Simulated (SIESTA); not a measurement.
**Several settings converged on the (001) slab of Be (cut from a parent of space group no. 194; 6 atoms in the cell)**

```yaml
crystal:
  lattice:
    - [2.27855, 0.00000, 0.00000]
    - [-1.13928, 1.97328, 0.00000]
    - [0.00000, 0.00000, 22.90520]
  atoms:
    - { symbol: Be, position: [0.66667, 0.33333, 0.30561] }
    - { symbol: Be, position: [0.33333, 0.66667, 0.38336] }
    - { symbol: Be, position: [0.66667, 0.33333, 0.46112] }
    - { symbol: Be, position: [0.33333, 0.66667, 0.53888] }
    - { symbol: Be, position: [0.66667, 0.33333, 0.61664] }
    - { symbol: Be, position: [0.33333, 0.66667, 0.69439] }
```

Base method: SIESTA 5.4.2 with GGA PBE, numerical atomic orbitals DZP, PseudoDojo PBE standard norm-conserving potentials (rewritten from UPF to PSML).

Base settings: XC.functional = GGA; XC.authors = PBE; potentials = PseudoDojo PBE standard; PAO.BasisSize = DZP; PAO.EnergyShift = 0.005 Ry; MeshCutoff = 350 Ry; kgrid.MonkhorstPack = 15 15 1; OccupationFunction = FD; ElectronicTemperature = 100 meV; PAO.Polarization.NonPerturbative = true.

Core times come from one kind of shared machine, to one figure; runs under 30 s give none. Differences within a factor of two are no trend.

**The vacuum**

The mesh stays at the base's, so the ladder's end is converged at best in this setting alone.

Only quantities that move along the ladder and can be compared are tabulated; forces are left out, as grid noise moves with the cell.

| vacuum between outermost atoms (Å) | free energy less the last step's (meV/atom) | core time / last (rough) |
|---|---|---|
| 3.0 | -35.14 | 1 |
| 4.0 | -14.99 | 0.9 |
| 5.0 | -5.38 | 1 |
| 7.0 | -0.35 | 0.9 |
| 10.0 | -0.07 | 1.0 |
| 14.0 | 0.15 | 1 |
| 20.0 | 0.37 | 0.7 |
| 30.0 | 0.00 | 1 |

Smallest vacuum between outermost atoms (Å) that holds the free energy within 1 meV/atom of the last step, with all finer ones: 7.0; the step before is off by 5.4 meV/atom.

**The cutoff of the real-space grid**

The k-mesh stays at the base's, so the ladder's end is converged at best in this setting alone.

Only quantities that move along the ladder and can be compared are tabulated.

```tsv
MeshCutoff	free energy less the last step's (meV/atom)	largest difference of a force vector from the last step's (eV/Å)	core time / last (rough)
175 Ry (182 Ry used)	-39.03	0.006	0.2
210 Ry (211 Ry used)	-20.83	0.040	0.3
245 Ry (246 Ry used)	-11.51	0.036	0.3
298 Ry (303 Ry used)	-4.96	0.020	0.3
350 Ry (384 Ry used)	-4.07	0.003	0.6
420 Ry (437 Ry used)	-0.87	0.007	0.8
700 Ry (727 Ry used)	0.00	0.000	1
```

Coarsest MeshCutoff that holds the forces within 0.01 eV/Å: not settled: the last two steps still differ by 0.007 eV/Å, over half the tolerance, so the ladder does not show it.

Coarsest MeshCutoff that holds the free energy within 2 meV/atom of the last step, with all finer ones: 420 Ry (437 Ry used); the step before is off by 4.1 meV/atom.

On the base run: the starting cell has typed, rounded lattice constants, without a prior relaxation at this level. The slab is cut from that crystal, and its faces are unrelaxed. Its lattice was rescaled by up to half a per cent. Values carry the incompleteness of an atom-centred basis.
